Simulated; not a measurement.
This concerns the energy of the reaction as written. Reaction: 1/2 cell B → cell A. A negative value means that the right-hand side lies lower.

Cell A: a sheet of composition Sn, 1 atom, hexagonal cell of 3.16 Å (8.6 Å²), symmetry P6/mmm, 0.0 Å thick under 16 Å of vacuum, in-plane vectors relaxed; planes from bottom to top: Sn; a model cell; spin state with PBE: run without spin, k-point mesh 24×24×1.
```
Sn
1.0
    3.15889     0.00000     0.00000
   -1.57945     2.73568     0.00000
    0.00000     0.00000    16.00000
Sn
1
Direct
  0.00000   0.00000   0.50000
```

Cell B: a sheet of composition Sn2 laid out as a (111) plane of Sn (grey tin, Fd-3m), 2 atoms, hexagonal cell of 4.71 Å (19.2 Å²), symmetry P-3m1, 0.8 Å thick under 16 Å of vacuum, in-plane vectors held at the crystal's; planes from bottom to top: Sn × 2; all atoms within 0.5 Å of the crystal's sites, so no reconstruction; a model cell; spin state with PBE: run without spin, k-point mesh 11×11×1.
```
Sn
1.0
    4.70569     0.00000     0.00000
   -2.35285     4.07525     0.00000
    0.00000     0.00000    16.85467
Sn
2
Cartesian
  0.00000   2.71683   8.84524
  2.35285   1.35842   8.00942
```

Plane-wave PAW calculations with the program, its PAW set soft_1, cutoff 420 eV, 500 eV for r2SCAN. The structures are at rest with PBE, within the held lattices; other levels are single points on them. Neutral cells; Fermi-Dirac smearing of at most 0.10 eV in the solids, energies taken to zero width. The lattices are those relaxed with PBE or held as stated, so at other levels the solids can be strained, which adds to the spread. A dispersion term (D3(BJ), or D4 for r2SCAN) was computed beside these levels and is taken off wherever the name lacks it. Static lattices, no vibrational contributions. The runs are scalar-relativistic, without spin-orbit coupling. The cells' k-point meshes differ in density, so the last digit is unsettled. Cell A has symmetry P6/mmm and got no random move, so less symmetric positions, which may lie lower, weren't tried. Cell B has symmetry P-3m1 and got no random move, so less symmetric positions, which may lie lower, weren't tried.

### Question
What value does r2SCAN give?

### Answer
0.20 eV, for 1/2 cell B → cell A.

### Question
How does the value move with the functional?

### Answer
| Functional | value (eV) | less r2SCAN |
|---|---|---|
| PBE | 0.10 | -0.10 |

Both levels put cell A above cell B per atom, r2SCAN by about twice as much as PBE.
